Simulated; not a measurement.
The parent structure is BN in the h-BN type structure (space group P6_3/mmc, No. 194; layered, stacked along the Cartesian z axis).

```yaml
crystal:
  lattice:
    - [2.50059, 0.00000, 0.00000]
    - [-1.25029, 2.16557, 0.00000]
    - [0.00000, 0.00000, 6.52584]
  atoms:
    - { symbol: B, position: [0.33333, 0.66667, 0.25000] }
    - { symbol: B, position: [0.66667, 0.33333, 0.75000] }
    - { symbol: N, position: [0.33333, 0.66667, 0.75000] }
    - { symbol: N, position: [0.66667, 0.33333, 0.25000] }
```

Cartesian axes are those of the cell as printed.

Method: r2SCAN+rVV10, PAW, 500 eV (without spin-orbit coupling).

Base values:

| Property | Value |
|---|---|
| Band gap | 4.74 eV |
| Gap character | indirect, k = (0.267, 1/3, 0) in the run's primitive reciprocal basis → M |

Now apply this change: compressive biaxial strain of 4.40 % in the plane normal to [001], as in epitaxy on a mismatched substrate; the out-of-plane cell vector and the atoms relax.

Estimate the effect on the band gap.

The band gap grows by 0.23 eV, from 4.74 eV to 4.97 eV.

Estimate the effect on the gap character.

The gap character does not change: the gap stays indirect, k = (0.267, 1/3, 0) → M, in the reciprocal basis of the parent cell's setting.

Predict the new ratio −ε⊥/ε∥.

The ratio −ε⊥/ε∥ amounts to -0.01.

Stability against distortions was not tested.
